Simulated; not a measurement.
Consider a periodic stack without vacuum, wurtzite ZnO (0 0 1) on wurtzite GaN (0 0 1) (film strained to the substrate, faces as cut): substrate slab Ga6N6, film Zn6O6, surface cells [[0, -1], [1, 0]] and [[-1, -1], [0, -1]], film strained by -1.9 and -1.9 %, faces Ga/N and Zn/O as cut (like faces can put a slab off its formula). Its start:

```
CELL_PARAMETERS angstrom
      3.21848     0.00000    -0.01373
      1.60924     2.78728    -0.02694
      0.52130     0.90490    32.06064
ATOMIC_POSITIONS crystal
  Ga 0.60142 0.56146 0.01573
  Ga 0.29044 0.25257 0.09758
  N  0.62163 0.58782 0.07450
  N  0.31018 0.25179 0.15716
  Ga 0.64541 0.58081 0.17893
  Ga 0.32107 0.22969 0.26019
  N  0.65401 0.56819 0.23869
  N  0.31309 0.21832 0.31992
  Ga 0.64515 0.54692 0.34164
  Ga 0.28663 0.20597 0.42405
  N  0.62108 0.54427 0.40102
  N  0.26237 0.20519 0.48298
  Zn 0.59386 0.53398 0.50418
  Zn 0.87688 0.87872 0.58808
  O  0.54482 0.54928 0.56886
  O  0.84793 0.87768 0.65223
  Zn 0.51392 0.54002 0.67176
  Zn 0.83828 0.85094 0.75562
  O  0.50529 0.52235 0.73613
  O  0.84567 0.82948 0.82013
  Zn 0.51254 0.49124 0.83948
  Zn 0.87488 0.81497 0.92238
  O  0.54069 0.48526 0.90457
  O  0.93276 0.89491 0.99177
```

The start was prepared with a machine-learned potential, and the result is one local minimum, with the in-plane cell held and forces under 0.04 eV/Å; the film can end far from its bulk form.

All values below come from PBE (plane waves to 420 eV, PAW). Spin–orbit coupling is left out; the runs are not spin-polarised; PBE gaps are too small against experiment. Its k-point mesh 8×8×1, Fermi–Dirac width 0.05 eV.

Predict the relaxed interface.

The interface area comes out as 9.0 Å² and the period comes out as 32.07 Å. The gaps between the outermost planes at the two interfaces is 0.67 and 0.69 Å. The Ga–O contacts across the interfaces within 1.22 times the sum of covalent radii comes out as 3, mean 1.98 Å, the N–Zn contacts across the interfaces within 1.22 times the sum of covalent radii is 3, mean 1.98 Å and the two interfaces comes out as unlike, so that offsets are their mean.
